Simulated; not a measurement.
We look at the reaction energy. Reaction: Mg (hcp) + 3/5 Mg(BN)8 (Cm) → 8/5 Mg(BN)3 (C2). Negative: the products are lower in energy.

Mg(BN)3 (C2), 14 atoms in the cell; this is a structure built by hand that this text hasn't matched to a measured one, k-point mesh 10×10×6 on the run's own vectors.
```
CELL_PARAMETERS angstrom
      3.75066    -2.16552    -0.00869
     -3.75066    -2.16552     0.00869
      0.00219     0.00000   -13.55618
ATOMIC_POSITIONS crystal
  B  0.02569 0.02569 0.00000
  N  0.35902 0.35902 0.00000
  N  0.97608 0.97608 0.50000
  B  0.30940 0.30940 0.50000
  B  0.69246 0.35921 0.99998
  N  0.02582 0.69242 0.00006
  N  0.64270 0.30929 0.49994
  B  0.97592 0.64269 0.50002
  B  0.35921 0.69246 0.00002
  N  0.69242 0.02582 0.99994
  N  0.30929 0.64270 0.50006
  B  0.64269 0.97592 0.49998
  Mg 0.33098 0.00833 0.74998
  Mg 0.00833 0.33098 0.25002
```

Mg (hcp, P6₃/mmc), 2 atoms in the cell, k-point mesh 24×24×12 on the run's own vectors. Conventional cell: a = 3.137 Å, b = 3.137 Å, c = 5.101 Å, α = 90.00°, β = 90.00°, γ = 120.00°.

Mg(BN)8 (Cm), 17 atoms in the cell; this is a structure built by hand that this text hasn't matched to a measured one, k-point mesh 8×8×5 on the run's own vectors.
```
CELL_PARAMETERS angstrom
      4.33882    -2.50501    -0.00088
     -4.33882    -2.50501     0.00088
      0.00140     0.00000    -9.98435
ATOMIC_POSITIONS crystal
  B  0.99924 0.00076 0.92541
  N  0.66580 0.83417 0.92521
  N  0.99946 0.00054 0.59222
  B  0.66601 0.83369 0.59198
  B  0.49915 0.50085 0.92556
  N  0.16583 0.33420 0.92521
  N  0.49945 0.50055 0.59192
  B  0.16631 0.33399 0.59198
  B  0.49895 0.00077 0.92545
  N  0.16581 0.83419 0.92548
  N  0.49943 0.00055 0.59214
  B  0.16612 0.83388 0.59184
  B  0.99923 0.50105 0.92545
  N  0.66580 0.33420 0.92528
  N  0.99945 0.50057 0.59214
  B  0.66602 0.33398 0.59193
  Mg 0.83737 0.16263 0.25863
```

Plane-wave PAW calculations with the program, its default PAW set, cutoff 420 eV, 500 eV for r2SCAN. The structures are at rest with PBE+D3(BJ); other levels are single points on them. HSE06 runs on coarser k-point meshes, mended by the PBE difference between the two meshes. Some cells are metallic or hold partly filled levels, where a hybrid on a coarse mesh is less sure. Neutral cells; Fermi-Dirac smearing of at most 0.10 eV in the solids, energies taken to zero width. The lattices are those relaxed with PBE+D3(BJ), so at other levels the solids can be strained, which adds to the spread. Larger cells are relaxed on a coarser mesh till forces fall under 0.03 eV/Å, which some starts already meet. A dispersion term (D3(BJ), or D4 for r2SCAN) was computed beside these levels and is taken off wherever the name lacks it. No zero-point or thermal terms. No structure search was made; lower ones may exist.

Q: What is the computed value (r2SCAN)?

A: 1.35 eV, for Mg (hcp) + 3/5 Mg(BN)8 (Cm) → 8/5 Mg(BN)3 (C2).

Q: How does the value move with the functional?

A: 
```csv
Level,value (eV),less r2SCAN
PBE+D3(BJ),1.02,-0.33
r2SCAN+D4,1.21,-0.14
HSE06,1.17,-0.18
```

The levels shown span 0.33 eV, from PBE+D3(BJ) (1.02) to r2SCAN (1.35).
